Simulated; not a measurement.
NiBr2, magnetic orders

The reference is NiBr₂ (space group R-3m, No. 166; a = 3.642 Å, c = 18.340 Å (hexagonal axes); ferromagnetic; layered, stacked along the Cartesian z axis).

Each order is relaxed in cell and atoms; arrows give the starting signs on the magnetic atoms. q refers to the primitive rhombohedral cell, not the hexagonal axes: both ↑↓ orders are stripes of opposite spin within each layer, and differ in how the stripes stack.

All numbers come from r2SCAN+rVV10, without spin-orbit coupling.

Candidates:
(a) ↑↓ start, q = (0, 0, 1/2), 6 atoms
(b) ↑↓ start, q = (0, 1/2, 1/2), 6 atoms
(c) non-magnetic

Before the change:

* **Band gap**: 1.66 eV

Problem. Order them by band gap, lowest first.

Solution. (c) non-magnetic (zero), (b) ↑↓ start, q = (0, 1/2, 1/2), 6 atoms (1.65 eV), (a) ↑↓ start, q = (0, 0, 1/2), 6 atoms (1.72 eV)

The magnetic state is the one reached from the starting moments; the real material's order can differ, and small cells can't hold many antiferromagnetic ones. No phonon test of stability was made. No Hubbard U is applied, and correlation can decide whether such a compound is a metal. Where the two band edges lie in opposite spin channels, the gap is a spin-flip gap. Spin-polarised in the final run: ↑↓ start, q = (0, 0, 1/2), 6 atoms, base and ↑↓ start, q = (0, 1/2, 1/2), 6 atoms; the other runs are not.
